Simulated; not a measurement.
Cost and result by functional for the adsorption energy of Cl on the 1x1 (100) surface of rock-salt TiC (cut with top plane C + Ti), one in a 2x2 cell, started at the site 'top Ti', in the program (plane waves, PAW). Single points on the PBE structure, on one kind of machine; costs are rough ratios of the slab run's core time (references not counted) to the cheapest single point. r2SCAN's cost holds its higher cutoff (500 against 420 eV). Differences are taken against r2SCAN for comparison alone: no measured value is at hand, so the table doesn't rank accuracy.

Slab: 33 atoms, 6.6 Å thick at the start under the adsorbate (thin: gaps and levels are the slab's own); k 5x5x1, smearing 0.1 eV, dipole-corrected; 16 atoms held, the rest relaxed; symmetry of the start imposed; no spin, no spin-orbit, no U, no dispersion correction. At the end it is bonded to Ti. In PBE it is, or lies within 0.03 eV of, the lowest of the starts that converged. These notes are the PBE run's. Adsorption energies are against ½ Cl2(g). A negative adsorption energy means that the adsorbate is more stable on the surface than in its reference.

| functional | relative cost | adsorption energy (eV) | less r2SCAN (eV) |
|---|---|---|---|
| RPBE | 1 | -0.81 | 0.33 |
| r2SCAN | 2 | -1.14 | 0.00 |
| PBE (the relaxed run's value) | – | -0.90 | 0.24 |

The values span 0.33 eV, while the single points' costs differ by a factor of roughly 2. Differences are of unrounded values.

The program is a quantum-chemistry and plane-wave code.
